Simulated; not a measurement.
**MoS2: thickness series**

Take MoS2 in the 3R-MoS2 type structure (space group R3m, No. 160; a = 3.1156 Å, c = 17.3564 Å (hexagonal axes); layered, stacked along the Cartesian z axis) as the base.

Free-standing slabs (3 atom(s) a layer) normal to the stacking axis with 15 Å of vacuum; in-plane cell relaxed.

Levels (PAW): PBEsol-D3(BJ) (420 eV, no SOC); r2SCAN (500 eV, scalar-relativistic without spin-orbit coupling); HSE06 (420 eV, without spin-orbit coupling).

Band gaps by level, all at the geometries relaxed with PBEsol-D3(BJ):

```csv
case,PBEsol-D3(BJ),r2SCAN,HSE06
base,0.50 eV,0.65 eV,1.05 eV
1 layer,1.90 eV,2.01 eV,2.39 eV
2 layers,0.98 eV,1.15 eV,1.59 eV
3 layers,0.74 eV,0.91 eV,1.33 eV
```

Single points use the geometry relaxed with PBEsol-D3(BJ). HSE06 gaps are upper bounds (no full band path). No phonon test of stability was made.
